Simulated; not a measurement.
# Migration barriers: interstitial Cu in Ta3N5 (Cmcm), charge state +1

Defect migration in Ta3N5 (Cmcm): interstitial Cu, charge state +1. Calculation: PBE, PAW (plane waves to 420 eV).

Cell of 96 host sites held at the relaxed PBE lattice; the Γ point alone; Fermi-Dirac width 0.01 eV, spin-restricted; finite-size errors left in. Static, classical nuclei. Spin-orbit coupling is left out. The charge state is imposed; whether it is stable for some Fermi level was not computed. Sites that were not tried may lie lower.

Barriers: single points on a 2×2×2 k-point mesh shifted by half a step at the bands' geometries (they differ from the bands' own by up to 0.06 eV, and are uncertain by about as much).

```json
[
 {"Route": "a direct jump of one Cu atom", "Start site over the lowest site run (eV)": "0.00", "Hop (Å)": "2.23", "Forward barrier (eV)": "0.34", "Backward barrier (eV)": "0.34", "Neighbours at the start": "2 N at 1.95, N at 2.16 Å", "Neighbours at the saddle": "2 N at 2.26, 2 N at 2.29, N at 2.65, 2 N at 2.76; 2 Ta at 2.80 Å", "Saddle order": "inconclusive, on a symmetry element", "Forward, on the band's own sampling (eV)": "0.39"},
 {"Route": "a direct jump of one Cu atom", "Start site over the lowest site run (eV)": "0.00", "Hop (Å)": "2.95", "Forward barrier (eV)": "1.21", "Backward barrier (eV)": "1.21", "Neighbours at the start": "2 N at 1.95, N at 2.16 Å", "Neighbours at the saddle": "2 N at 2.06, 4 N at 2.36; 4 Ta at 2.59 Å", "Saddle order": "inconclusive, on a symmetry element", "Forward, on the band's own sampling (eV)": "1.15"}
]
```

Paths come from CI-NEB runs. Of the routes that converged and passed our checks, the lowest saddle point lies 0.34 eV above the lowest of the sites run (a direct jump of one Cu atom). That jump alone only takes Cu back and forth between two sites; long-range migration needs another jump too, and the only other one run has a barrier of 1.21 eV. Other sites, such as split forms, and other routes may lie lower. A band can be held on a symmetry element, so unchecked saddle points there may be too high.
